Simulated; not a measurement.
```yaml
crystal:
  lattice:
    - [-0.00448, -6.28992, -0.00692]
    - [6.29983, -1.56795, -0.02143]
    - [-1.43626, 3.15037, 5.82429]
  atoms:
    - { symbol: Ga, position: [0.16634, 0.68666, 0.68463] }
    - { symbol: Ga, position: [0.67796, 0.68061, 0.69022] }
    - { symbol: Ga, position: [0.83197, 0.31969, 0.31626] }
    - { symbol: Sc, position: [0.32634, 0.31845, 0.31127] }
    - { symbol: Ga, position: [0.64999, 0.81392, 0.20487] }
    - { symbol: Ga, position: [0.14638, 0.81904, 0.20472] }
    - { symbol: Sc, position: [0.35316, 0.17833, 0.79154] }
    - { symbol: Ga, position: [0.84944, 0.17744, 0.79219] }
    - { symbol: O, position: [0.11207, 0.00467, 0.74768] }
    - { symbol: O, position: [0.62832, 0.99871, 0.73658] }
    - { symbol: O, position: [0.88029, 0.98994, 0.25684] }
    - { symbol: O, position: [0.38249, 0.98008, 0.25225] }
    - { symbol: O, position: [0.80485, 0.65188, 0.43479] }
    - { symbol: O, position: [0.30285, 0.66730, 0.44243] }
    - { symbol: O, position: [0.18069, 0.35805, 0.55755] }
    - { symbol: O, position: [0.70356, 0.35147, 0.57607] }
    - { symbol: O, position: [0.96127, 0.32315, 0.10057] }
    - { symbol: O, position: [0.48956, 0.32942, 0.11781] }
    - { symbol: O, position: [0.02976, 0.67021, 0.89336] }
    - { symbol: O, position: [0.52270, 0.68097, 0.88838] }
```

Levels used, each named beside its values: PBE (plane waves to 420 eV, PAW); HSE06 (plane waves to 420 eV, PAW). Geometries and values that name no level are of the first. Scalar-relativistic, without spin–orbit coupling; PBE gaps are too small against experiment. Its k-point mesh 4×4×4, Fermi–Dirac width 0.01 eV. HSE06 ran on meshes of its own (3×3×3); its edges and gaps are taken over the mesh and over extra points off it, mostly where PBE has its edges.

Q: Give the composition and order of this alloy cell, and its volume, bond lengths and gap.

A: A 20-atom cell of (Ga,Sc)2O3 started in the beta-gallia structure, site fractions Ga 0.750, Sc 0.250, short-range order -0.17 in the first shell of the mixed sites (0 is random, a negative value favours unlike neighbours), space group P1 at the end.
* **volume per atom**: 11.53 Å³
* **Ga–O bonds**: 1.976 Å on average, from 1.852 to 2.192 (30)
* **O–Sc bonds**: 2.060 Å on average, from 1.958 to 2.220 (10)
* **PBE gap over the mesh and listed points off it**: 2.49 eV
* **HSE06 gap (3×3×3 mesh)**: 4.20 eV
